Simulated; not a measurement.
Start of a relaxation of a one-dimensional Ir body, 17 atoms a period:

```
CELL_PARAMETERS angstrom
     19.00000     0.00000     0.00000
      0.00000    19.50000     0.00000
      0.00000     0.00000     2.71529
ATOMIC_POSITIONS crystal
  Ir 0.29789 0.36075 0.50000
  Ir 0.29789 0.50000 0.50000
  Ir 0.29789 0.63925 0.50000
  Ir 0.39895 0.29113 0.00000
  Ir 0.50000 0.36075 0.50000
  Ir 0.39895 0.43038 0.00000
  Ir 0.50000 0.50000 0.50000
  Ir 0.39895 0.56962 0.00000
  Ir 0.50000 0.63925 0.50000
  Ir 0.39895 0.70887 0.00000
  Ir 0.60105 0.29113 0.00000
  Ir 0.70211 0.36075 0.50000
  Ir 0.60105 0.43038 0.00000
  Ir 0.70211 0.50000 0.50000
  Ir 0.60105 0.56962 0.00000
  Ir 0.70211 0.63925 0.50000
  Ir 0.60105 0.70887 0.00000
```

These are PBE (plane waves to 420 eV, PAW) values and carry that method's errors. Mesh 1×1×24. No spin polarisation, so a magnetic state wasn't tested. One-dimensional cell, images about 11 Å apart. A hypothetical model. Values not marked SOC lack spin–orbit coupling. Fermi–Dirac width 0.05 eV. Atoms and the period are free.

**Question.** What does it relax into, and how much energy is released?

**Answer.** The free energy falls by 0.806 eV a period.

```
CELL_PARAMETERS angstrom
     19.00000     0.00000     0.00000
      0.00000    19.50000     0.00000
      0.00000     0.00000     2.66306
ATOMIC_POSITIONS crystal
  Ir 0.29878 0.36291 0.50000
  Ir 0.29829 0.50000 0.50000
  Ir 0.29878 0.63709 0.50000
  Ir 0.39530 0.29698 0.00000
  Ir 0.50000 0.35632 0.50000
  Ir 0.39829 0.43193 0.00000
  Ir 0.50000 0.50000 0.50000
  Ir 0.39829 0.56807 0.00000
  Ir 0.50000 0.64368 0.50000
  Ir 0.39530 0.70302 0.00000
  Ir 0.60470 0.29698 0.00000
  Ir 0.70122 0.36291 0.50000
  Ir 0.60171 0.43193 0.00000
  Ir 0.70171 0.50000 0.50000
  Ir 0.60171 0.56807 0.00000
  Ir 0.70122 0.63709 0.50000
  Ir 0.60470 0.70302 0.00000
```
